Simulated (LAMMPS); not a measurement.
Chemical order in Al (fcc) with 90 % of Al sites Co, bulk, by atom swaps with MD.

Level of theory: classical MD, pair style eam/alloy, file CoAl.eam.alloy (LAMMPS). The potential was made for the B2 compound CoAl; here it is used on a Co-rich solid solution kept on the fcc lattice.

| T (K) | Warren-Cowley parameter Al-Co, first shell (negative: neighbours more often than at random; error set to 0.002 at least) | energy change from a random arrangement |
|---|---|---|
| 340 | -0.110 ± 0.002 | -15 meV/atom |
| 510 | -0.108 ± 0.002 | -17 meV/atom |
| 840 | -0.100 ± 0.002 | -13 meV/atom |

The ± values are statistical; the model's systematic error is not in them. Each temperature started from its own random arrangement, and these differ in energy by several meV/atom, so the energy changes show no trend with temperature. With so few Al atoms the Al-Co parameter can't go much below -0.11, which means almost no Al-Al neighbours, not weak order.
